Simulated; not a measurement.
System: 1T (CdI2-type) VBr2. Method: BLYP (PAW).

Run with plane-wave cutoff 520 eV, 12×12×6 k mesh (along the axes of the cell as run), Fermi–Dirac smearing 0.01 eV, spin-polarised start, scalar-relativistic PAW data made under PBE.

BLYP without a dispersion term hardly binds the layers. From a start at 25.5 Å³/atom they drifted apart until the relaxation stopped at 46.2 Å³/atom, on a nearly flat energy curve and not at a true equilibrium. The cell is scaled about that volume.

Shape and atoms are relaxed at each volume. The pressures are zero within the numerical scatter of the relaxations, so their signs and order carry no meaning.

| V (Å³/atom) | P (GPa) | direct gap at Γ (eV) | smallest gap on the k mesh (eV) | c (Å) |
|---|---|---|---|---|
| 44.316 | 0.01 | 1.894 | 1.361 | 9.895 |
| 45.240 | 0.02 | 1.895 | 1.363 | 10.102 |
| 46.163 | 0.00 | 1.893 | 1.364 | 10.300 |
| 47.086 | -0.01 | 1.893 | 1.364 | 10.507 |
| 48.009 | 0.00 | 1.893 | 1.365 | 10.714 |

The fundamental gap (1.34 eV at 46.163 Å³/atom, with added k points) lies elsewhere than Γ–Γ.

Note: the magnetic order (ferromagnetic) was assumed, not searched for or taken from measurement; the cell comes from a level without a dispersion term, which matters for the spacing of layers, chains or molecules; the relaxation could not lower the start's symmetry, so the cell can be a saddle point above a distorted one; the gaps barely change because the layers are all but detached at every volume shown, so they don't tell how bulk VBr2 responds to pressure.

Spin–orbit coupling is not included.
